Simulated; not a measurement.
A structure of Co-slab on hBN (a run towards one local minimum of the spacing) (the planes next to the gap being B/N below and Co above; layers strained to one cell; started ferromagnetic) off equilibrium:

```
CELL_PARAMETERS angstrom
      2.50882     0.00000     0.00000
     -1.25441     2.17270     0.00000
      0.00000     0.00000    27.08500
ATOMIC_POSITIONS crystal
  B  0.33333 0.66667 0.33229
  N  0.66667 0.33333 0.33229
  Co 0.33333 0.66667 0.44674
  Co 0.00000 0.00000 0.52040
  Co 0.33333 0.66667 0.59406
  Co 0.00000 0.00000 0.66771
```
Starting moments (μB, in the order of the record's atoms B N Co Co Co Co): 0.0 0.0 1.7 1.7 1.7 1.7.

These are PBE (plane waves to 420 eV, PAW) values and carry that method's errors. No spin–orbit coupling. Its k-point mesh 21×21×1, Fermi–Dirac width 0.05 eV. A dipole correction is on.

### Question
What forces act on the atoms (eV/Å, in the order given)?

### Answer
```json
[
 {"atom": "B1", "Fx": "0.000", "Fy": "0.000", "Fz": "0.065"},
 {"atom": "N2", "Fx": "0.000", "Fy": "0.000", "Fz": "-0.275"},
 {"atom": "Co3", "Fx": "0.000", "Fy": "0.000", "Fz": "0.530"},
 {"atom": "Co4", "Fx": "0.000", "Fy": "0.000", "Fz": "-0.646"},
 {"atom": "Co5", "Fx": "0.000", "Fy": "0.000", "Fz": "0.609"},
 {"atom": "Co6", "Fx": "0.000", "Fy": "0.000", "Fz": "-0.284"}
]
```
